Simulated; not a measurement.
For PtAu (P-6m2), the program with PBEsol, DFPT electron-phonon coupling, linearised Boltzmann equation gives a transport coupling λ_tr = 0.273 and a Drude plasma energy ħω_p = 7.24 eV along y (a = (2.78, 0.00, 0.00) Å; b = (-1.39, 2.41, 0.00) Å; c = (0.00, 0.00, 4.76) Å).

Task: Estimate the resistivity at 300 K from the high-temperature formula ρ = 2π λ_tr k_B T / (ħ ε₀ ω_p²), and say how the full Boltzmann solution compares.

Result: The scattering rate is 1/τ = 2π λ_tr k_B T/ħ = 6.74e13 s⁻¹ and ω_p = 1.10e16 s⁻¹, so ρ ≈ 6.29 μΩ·cm. The Boltzmann solution gives 5.62 μΩ·cm, 0.89 times the estimate; a full solution can lie lower because it lets the distribution adjust, whereas the formula holds its shape fixed. Phonon energies (logarithmic mean 12 meV) are well below k_BT here and explain little of the gap, which is itself hardly larger than the shift with the electron mesh.

A metal at this level (no band gap). Only scattering by harmonic phonons is included (no impurities, grain boundaries, electron-electron scattering or thermal expansion). Spin-orbit coupling is left out, which matters with elements this heavy. The run warned that the eigensolver left some states short of its tolerance. Halving the electron mesh (36x36x20) moves the resistivity by up to 9 % at 300 K, the coupling by up to 3 %. Smearing 0.20 eV; phonons on a 6x6x3 q mesh, which this run doesn't test.

Computed structure with no diffraction record at hand here (it may be known, metastable or hypothetical): PtAu (P-6m2).
